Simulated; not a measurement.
# Response to strain in KNbO3

Consider KNbO₃ in the cubic perovskite structure (space group Pm-3m, No. 221; a = 3.996 Å).

Strains are applied to the cell and any free atomic positions relax.

Level of theory: r2SCAN (PAW, no spin-orbit coupling), earlier PAW set.

| isotropic strain (%) | band gap (eV) |
|---|---|
| -1.17 | 2.04 |
| 0 | 1.95 |
| 1.5 | ? |
| 5.32 | 1.57 |

**Question.** Fit E_g = E₀ + Dε (ε in %) to the rows shown and predict the withheld row.

**Answer.** Least squares on the printed values gives E₀ = 1.95 eV, D = -72.1 meV per % of strain (largest residual 0.00 eV); this predicts 1.84 eV, and the run gives 1.84 eV, in agreement.

No phonon test of stability was made. Many cubic perovskites are stable only at high temperature; tilts and polar distortions were not tested. This is not the structure that KNbO3 has at room temperature and ambient pressure.
